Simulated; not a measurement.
Consider CsPbBr3 in the cubic perovskite structure (space group Pm-3m, No. 221).

```xyz
5
Lattice="6.0028 0.0000 0.0000 0.0000 6.0028 0.0000 0.0000 0.0000 6.0028" Properties=species:S:1:pos:R:3 pbc="T T T"
Cs     0.0000     0.0000     0.0000
Pb     3.0014     3.0014     3.0014
Br     0.0000     3.0014     3.0014
Br     3.0014     3.0014     0.0000
Br     3.0014     0.0000     3.0014
```

Cartesian axes are those of the cell as printed.

Level of theory: PBE, scalar-relativistic without spin-orbit coupling, earlier PAW set.

Strains are applied to the cell and any free atomic positions relax; under biaxial strain the out-of-plane vector relaxes too.

One change was made to it. Results:

| quantity | base | after |
|---|---|---|
| pressure (mean of the normal stresses, compression positive) | 0.00 GPa | 0.00 GPa |
| band gap | 1.79 eV | 1.76 eV |

### Question
What was done to the base?
A. tensor shear ε_xy = +1.06 %
B. uniaxial strain ε_zz = +5.95 %
C. biaxial strain +2.31 %, plane normal [111], relaxed out of plane

### Answer
A, tensor shear ε_xy = +1.06 %. For comparison, the pressure in the other runs: uniaxial strain ε_zz = +5.95 % gives -0.82 GPa; biaxial strain +2.31 %, plane normal [111], relaxed out of plane gives -0.30 GPa.

With Pb present, leaving out spin-orbit coupling can change the band edges. No phonon test of stability was made. Many cubic perovskites are stable only at high temperature; tilts and polar distortions were not tested. This is not the structure that CsPbBr3 has at room temperature and ambient pressure.
